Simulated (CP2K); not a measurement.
# Converging the k-point mesh: KZnF₃ (P4mm, 5 atoms in the cell)

```
KZnF3
1.0
    4.06215     0.00000     0.00000
    0.00000     4.06215     0.00000
    0.00000     0.00000     4.06215
K Zn F
1 1 3
Direct
  0.00000   0.00000   0.01231
  0.50000   0.50000   0.50000
  0.50000   0.00000   0.50000
  0.00000   0.50000   0.50000
  0.50000   0.50000   0.00000
```

Method: PBE, GPW, DZVP-MOLOPT-SR-GTH basis, GTH-PBE potentials (GTH_POTENTIALS) in CP2K 2026.2.

Base settings: CUTOFF = 600 Ry; REL_CUTOFF = 60 Ry; SMEAR/METHOD = FERMI_DIRAC; ELECTRONIC_TEMPERATURE = 116.05 K; KPOINTS/SCHEME = MONKHORST-PACK 3 3 3; XC_FUNCTIONAL = PBE; K/BASIS_SET = DZVP-MOLOPT-SR-GTH-q9; K/POTENTIAL = GTH-PBE-q9; Zn/BASIS_SET = DZVP-MOLOPT-SR-GTH-q12; Zn/POTENTIAL = GTH-PBE-q12.

Moved along: GAMMA_CENTERED.

The second cell is the first with its lattice scaled by 0.98.

Only quantities that move along the ladder and can be compared are tabulated.

The starting cell has typed, rounded lattice constants, without a prior relaxation at this level. Its lattice was rescaled by up to half a per cent. One atom was moved a little off its site on purpose. Values carry the incompleteness of an atom-centred basis. In the base run, with a pressure of about 4 GPa the cell is away from its equilibrium volume at this level.

| KPOINTS/SCHEME | energy of the compressed cell less the first (meV/atom) | pressure (GPa) | largest difference of a force vector from the last step's (eV/Å) | gap on the mesh (eV) |
|---|---|---|---|---|
| MONKHORST-PACK 2 2 2 | 37.07 | 4.57 | 0.009 | 3.841 |
| MONKHORST-PACK 3 3 3 | 36.54 | 4.49 | 0.000 | 4.370 |
| MONKHORST-PACK 4 4 4 | 36.48 | 4.48 | 0.000 | 3.838 |
| MONKHORST-PACK 5 5 5 | 36.47 | 4.48 | 0.000 | 4.050 |
| MONKHORST-PACK 6 6 6 | 36.47 | 4.48 | 0.000 | 3.838 |
| MONKHORST-PACK 7 7 7 | 36.47 | 4.48 | 0.000 | 3.951 |
| MONKHORST-PACK 8 8 8 | 36.47 | 4.48 | 0.000 | 3.838 |
| MONKHORST-PACK 9 9 9 | 36.47 | 4.48 | 0.000 | 3.908 |
| MONKHORST-PACK 10 10 10 | 36.47 | 4.48 | 0.000 | 3.838 |
| MONKHORST-PACK 11 11 11 | 36.47 | 4.48 | 0.000 | 3.886 |

Coarsest KPOINTS/SCHEME that holds the energy of the compressed cell less the first within 0.5 meV/atom of the last step, with all finer ones: MONKHORST-PACK 3 3 3; the step before is off by 0.61 meV/atom.

Coarsest KPOINTS/SCHEME that holds the pressure within 0.05 GPa of the last step, with all finer ones: MONKHORST-PACK 3 3 3; the step before is off by 0.10 GPa.

The gap on the mesh jumps up and down from mesh to mesh; it is no smooth measure of convergence.
